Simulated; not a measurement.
**Input and output of a self-consistent single point for NaMg6Si (Amm2, 8 atoms in the cell) (unnamed code)**

Method: PBEsol, PAW files made with PBE (plane waves; the unnamed code).

Input as run:

Unnamed-code input:
```yaml
crystal:
  lattice:
    - [5.019200, 0.000000, 0.000000]
    - [0.000000, 3.169275, 5.557705]
    - [0.000000, -3.169275, 5.557705]
  atoms:
    - { symbol: Na, position_ang: [2.509600, 0.000000, 7.413089] }
    - { symbol: Mg, position_ang: [2.509600, 1.594335, 4.629791] }
    - { symbol: Mg, position_ang: [2.509600, -1.594335, 4.629791] }
    - { symbol: Mg, position_ang: [0.000000, 1.618612, 6.496735] }
    - { symbol: Mg, position_ang: [0.000000, -1.618612, 6.496735] }
    - { symbol: Mg, position_ang: [0.000000, -0.000000, 3.685536] }
    - { symbol: Mg, position_ang: [0.000000, -0.000000, 9.280700] }
    - { symbol: Si, position_ang: [2.509600, -0.000000, 1.829374] }
kpoints:
  mp_grid: { grid: [4, 3, 3] }
hamiltonian:
  xc: pbesol
  pseudopotentials: { paw: { folder: ./paw }, kind: paw }
scf:
  occupations: { method: gaussian, width: 0.01 Ry }
output:
  forces: true
  eigenvalues: true
  stress: true
```

The program printed (abridged):

```
WARN basis.ecutwfc = 420 eV, the default
WARN dft: RAYON_NUM_THREADS=1 ignored (pool sized by the plan → 1); use --threads N
Pseudopotentials: kind: paw
Pseudopotential: Na, paw, valence charge 9
Pseudopotential: Mg, paw, valence charge 10
Pseudopotential: Si, paw, valence charge 4
Crystal: 8 atoms, lattice volume = 176.815 Å³
Basis set: ecut = 420 eV, 3473 PW (Γ), exchange–correlation on 72×90×90 points (8 copies of the dense FFT grid, shifted against one another)
Bands: 45, of which v1, the nominal top of the filled ones, is band 37 counted from 1 (36 counted from 0)
Symmetry: 4 space group operations
Space group: Amm2 (ITA 38), of the structure as read, at distance tolerance 5.6e-5 Å
k-points: 12 of 36 (time reversal used)
PAW frozen core: Na, regenerated for the run's functional, and the local potential with it
PAW frozen core: Mg, regenerated for the run's functional, and the local potential with it
PAW frozen core: Si, regenerated for the run's functional, and the local potential with it
Initial density: superposition of atomic densities (chi_scale 0.1, normalization cell, long waves kept (reshape's long-wave potential 0.01 eV rms))
Initial wavefunctions: pseudopotential atomic-orbital guess
Eigensolver: davidson
Functional: x = pbesol(κ = 0.804, μ = 0.12345679012345678), c = pbesol(β = 0.046)
SCF iter   1: F=—  HF=-13569.251682 eV  |F-HF|=—  |Δ(HF+E_count)|=         —  Δρ=1.65e-2  dr2=8.67e-1  ethr=3.10e-3  ⟨swp⟩=10.0  Hψ=2599  notcnv=0
all-band conjugate gradients solve this SCF's bands
preconditioner: auto → Kerker (q_TF=auto, 2.354 Å⁻¹)
SCF iter   2: F=—  HF=-13569.137079 eV  |F-HF|=—  |Δ(HF+E_count)|=   1.15e-1  Δρ=1.07e-2  dr2=4.16e-1  ethr=1.19e-3  ⟨swp⟩=2.0  Hψ=683  notcnv=0  defer=15
SCF iter   3: F=—  HF=-13569.011301 eV  |F-HF|=—  |Δ(HF+E_count)|=   1.26e-1  Δρ=2.54e-3  dr2=2.35e-2  ethr=5.70e-4  ⟨swp⟩=2.0  Hψ=675  notcnv=0  defer=15
SCF iter   4: F=—  HF=-13569.002715 eV  |F-HF|=—  |Δ(HF+E_count)|=   8.59e-3  Δρ=9.13e-4  dr2=2.77e-3  ethr=3.22e-5  ⟨swp⟩=2.0  Hψ=884  notcnv=0  defer=15
SCF iter   5: F=—  HF=-13569.002185 eV  |F-HF|=—  |Δ(HF+E_count)|=   5.30e-4  Δρ=2.93e-4  dr2=3.93e-4  ethr=3.80e-6  ⟨swp⟩=2.0  Hψ=603  notcnv=0  defer=15
SCF iter   6: F=—  HF=-13569.002055 eV  |F-HF|=—  |Δ(HF+E_count)|=   1.30e-4  Δρ=1.18e-4  dr2=3.25e-5  ethr=5.39e-7  ⟨swp⟩=2.0  Hψ=659  notcnv=0  defer=15
SCF iter   7: F=—  HF=-13569.001940 eV  |F-HF|=—  |Δ(HF+E_count)|=   1.15e-4  Δρ=2.71e-5  dr2=2.39e-6  ethr=4.46e-8  ⟨swp⟩=2.0  Hψ=981  notcnv=0  defer=22
SCF iter   8: F=—  HF=-13569.001939 eV  |F-HF|=—  |Δ(HF+E_count)|=   8.15e-7  Δρ=6.94e-6  dr2=1.20e-7  ethr=3.28e-9  ⟨swp⟩=2.0  Hψ=659  notcnv=0  defer=22
SCF iter   9: F=-13569.001939 eV  HF=-13569.001939 eV  |F-HF|=1.26e-9  |Δ(HF+E_count)|=   3.06e-8  Δρ=1.38e-6  dr2=4.28e-9  ethr=1.37e-10  ⟨swp⟩=10.3  Hψ=2246  notcnv=0
SCF 1 converged in 9 iterations: F = -13569.001939 eV  dr2 = 4.28e-9
SCF converged after 9 iterations
Free energy (F): -13569.001939 eV
Harris-Foulkes:  -13569.001939 eV  (|F-HF|=1.26e-9)
Internal energy: -13568.971928 eV  (E = F + TS)
E sigma→0 (E₀):  -13568.986934 eV
Entropy (-TS):   -0.030012 eV (-3.751 meV/atom)
Fermi energy:    5.480885 eV
--- Per-component energies (eV) ---
  E_band       = -2334.784931
  E_kinetic    = 566.746046
  E_local      = -11896.593435  (includes V_loc(G=0)·N_el)
  E_nonlocal   = 1477.874606
  E_hartree    = 4083.433448
  E_xc         = -245.565431
  E_vxc        = -293.459386  (∫ρ·V_xc dr)
  E_paw        = -2521.452105  (= ΣΔE_a)
  E_vpaw       = -356.218715  (= ΣTr[D̂ρ^β])
  E_aug_tail   = -0.000839  (compensation charges beyond the density's cutoff)
  E_ewald      = -5033.853645
  E_core_change = 0.439428  (= ΣΔE_core)
  E_smearing   = -0.030012  (= −TS)
  E_closure    = -0.000000  (closes the sum)
  Σ components = -13569.001939   (vs F -13569.001939, Δ=0.00e0)
--- Forces (eV/Å), atoms counted from 1 ---
  atom   1  Na     0.00000000     0.00000000     0.01007549
  atom   2  Mg    -0.00000000     0.01303350    -0.00318377
  atom   3  Mg    -0.00000000    -0.01303350    -0.00318377
  atom   4  Mg    -0.00000000     0.18941234     0.07189402
  atom   5  Mg    -0.00000000    -0.18941234     0.07189402
  atom   6  Mg     0.00000000     0.00000000    -0.16950859
  atom   7  Mg     0.00000000     0.00000000     0.05769833
  atom   8  Si     0.00000000     0.00000000    -0.03569283
  max |Σ_I F_I| component: 7.08e-6 eV/Å
--- Stress (GPa, compression-positive) ---
       -2.175844       0.000000       0.000000
        0.000000      -0.246677       0.000000
        0.000000       0.000000       0.362527
  P = ⅓ Tr σ = -0.6867 GPa (-6.867 kbar)
  The stress holds the Pulay correction. Without it, at fixed plane waves, as pw.x and ABINIT print it: P = -0.6915 GPa
--- Band table (eV; the first three rows and the last of 12) ---
  k-point 0: bands = ["-70.1409", "-70.1397", "-70.1365", "-70.0972", "-70.0962", "-69.9150", "-46.3373", "-37.0927", "-37.0911", "-37.0886", "-37.0871", "-37.0842", "-37.0824", "-37.0767", "-37.0682", "-37.0676", "-37.0503", "-37.0446", "-37.0397", [...]
  k-point 1: bands = ["-70.1406", "-70.1399", "-70.1366", "-70.0970", "-70.0964", "-69.9150", "-46.3373", "-37.0904", "-37.0891", "-37.0884", "-37.0856", "-37.0826", "-37.0825", "-37.0788", "-37.0725", "-37.0682", "-37.0483", "-37.0456", "-37.0409", [...]
  k-point 2: bands = ["-70.1408", "-70.1397", "-70.1366", "-70.0972", "-70.0962", "-69.9150", "-46.3373", "-37.0920", "-37.0907", "-37.0886", "-37.0828", "-37.0827", "-37.0819", "-37.0776", "-37.0724", "-37.0695", "-37.0502", "-37.0446", "-37.0397", [...]
  k-point 11: bands = ["-70.1406", "-70.1399", "-70.1366", "-70.0970", "-70.0965", "-69.9150", "-46.3373", "-37.0899", "-37.0888", "-37.0882", "-37.0832", "-37.0822", "-37.0822", "-37.0792", "-37.0752", "-37.0700", "-37.0483", "-37.0453", [...]
```

The run converged in 9 iterations.

The starting cell comes from a database of computed structures (which also holds hypothetical and non-ambient phases and stackings), without a prior relaxation at this level. The unnamed code's pressure includes its estimate of the finite-basis (Pulay) stress.
